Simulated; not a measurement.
Structures of equal composition on the (100) surface of silicon: 1 pair of surface atoms bonded, Ge on all surface atoms, Cl on every dangling bond; 1 pair of surface atoms bonded, Ge on all atoms bonded under the surface atoms, Cl on every dangling bond. The slabs share one bottom face, and each structure is named by its start. These are constructed structures in small cells; real faces may alloy, dewet or reconstruct in larger ones, and not all known structures of the face are among them. Slabs of about 16 Å, Fermi-Dirac smearing of 0.025 eV. Bottom of the slabs: built like the top, H on every dangling bond, free. Relaxed from the named starts with such symmetry as they have, on meshes of like density; energies extrapolated to zero smearing; spin only where a row says so; no spin-orbit coupling, no U. Brackets mark spin-polarised runs, whose order is one that fits the cell. Where a second, spin-polarised start was run, the lower counts.

Method: PBE (plane waves to 420 eV, PAW).

Q: Put the candidates in order of energy per 1x1 cell, lowest first, for PBE.

A: 1 pair of surface atoms bonded, Ge on all atoms bonded under the surface atoms, Cl on every dangling bond (0.000 eV), 1 pair of surface atoms bonded, Ge on all surface atoms, Cl on every dangling bond (0.312 eV)
